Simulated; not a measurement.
Brucite Mg(OH)₂ (model structure): properties by level of theory

```tsv
level (code)	lattice parameter a (Å)	c axis length (Å)
PBE-D3(BJ)	3.159	4.609
rVV10	3.177	4.680
r²SCAN	3.144	4.677
r²SCAN-D4	3.135	4.632
```

Caveats: a distance lies near a switch of the dispersion term, which can move the cell (r²SCAN-D4). The program's density-functional and Hartree–Fock values are scalar-relativistic unless marked +SOC, with PAW data made under PBE.

A model structure was made by putting elements into a prototype or built by hand; here it ended with the formula and space group of a phase in our tables.

The program is an electronic-structure code.
